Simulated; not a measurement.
Structures of equal composition on the (100) surface of rock-salt TiC: V on all Ti sites of the second plane; V on all Ti sites of the top plane. The slabs share one bottom face, and each structure is named by its start. These are constructed structures in small cells; real faces may alloy, dewet or reconstruct in larger ones, and not all known structures of the face are among them. Slabs of about 13 Å with all that they carry, Fermi-Dirac smearing of 0.1 eV. Bottom of the slabs: a bare face, its two planes held. Relaxed from the named starts with such symmetry as they have, on meshes of like density; energies extrapolated to zero smearing; no spin-orbit coupling, no U. Spin-polarised runs, if any, are marked in brackets, and their order is one that fits the cell; the others ran without spin.

Host crystal: rock-salt TiC, a metal or without a clear band gap (PBE).

All values below come from PBE (plane waves to 420 eV, PAW).

Question: Order them by energy per 1x1 cell (lowest first) at the level PBE.

Answer: V on all Ti sites of the top plane (0.000 eV [spin start, no net moment]), V on all Ti sites of the second plane (0.082 eV [spin start, no net moment])
